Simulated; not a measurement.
Li2Se: energy against volume

Li2Se (antifluorite, Fm-3m, 17.508 Å³/atom and stress up to 0.01 GPa in the relaxed cell, cube axes along x, y and z) under an equal strain ε along all three axes. PBEsol in a plane-wave DFT program (PAW, default set), 420 eV, 10×10×10 Γ-centred mesh, Fermi-Dirac smearing 0.05 eV; ions are relaxed, or left where forces stay under 0.02 eV/Å, within the symmetry of each cell.

Here V stands for volume and E for E less E0.

```csv
volume (Å³/atom),E less E0 (meV/atom),pressure (GPa)
16.4783,7.36,2.40
16.7319,4.08,1.74
16.9880,1.79,1.13
17.2466,0.45,0.55
17.5080,0.00,0.00
17.7719,0.42,-0.51
18.0385,1.66,-0.99
18.3077,3.70,-1.43
18.5796,6.50,-1.86
19.1314,?,?
```

### Question
Using the third-order Birch-Murnaghan form, a cubic in V^(-2/3), estimate the missing E at V = 19.1314 from the other rows, showing the fit.

### Answer
With u = V^(-2/3) - 0.148, the rows have u = 0.006428, 0.004863, 0.003323, 0.001807, 0.000312, -0.001160, -0.002610, -0.004039, -0.005447. Least squares gives E = 0.017 - 117.5·u + 196452·u² - 79683·u³. Residuals (row less fit): 0.002, -0.002, -0.003, 0.004, 0.001, 0.002, -0.003, -0.002, 0.001; standard error 0.003 (degrees of freedom: 5). Its minimum lies at u = 0.000299, so V0 = (0.148299)^(-3/2) = 17.51. There d²E/du² = 392800 and d³E/du³ = -478100, so B0 = (4/9) × 17.51^(-7/3) × 392800 × 0.160218 = 35.1 GPa (the last factor turns the table's units into GPa), and B0' = 4 + (2/3) × 0.148299 × (-478100)/392800 = 3.9. B0' rests on the cubic coefficient alone and has a standard error below 0.1 from these residuals. At the withheld row, u = -0.008202, so E = 0.017 - 117.5 × (-0.008202) + 196452 × (-0.008202)² - 79683 × (-0.008202)³ = 14.241 meV/atom. The calculation gives 14.23 meV/atom, 0.011 meV/atom below the prediction (0.1 % of the range of E in the table). The row lies outside the fitted rows, so this is an extrapolation. The scatter of the fitted rows lies at the last printed digit.

Other structures, which can take over under pressure, weren't tried. The same form fitted to the pressure column gives B0' = 3.9; series where the two differ by over 0.4 aren't shown. Rows are the converged runs of the series near zero and its far end, less any whose ions stayed unrelaxed beside relaxed ones; series whose fitted rows scatter by over a few per cent of the range, as at a crossing or softening among them, aren't shown in this form.
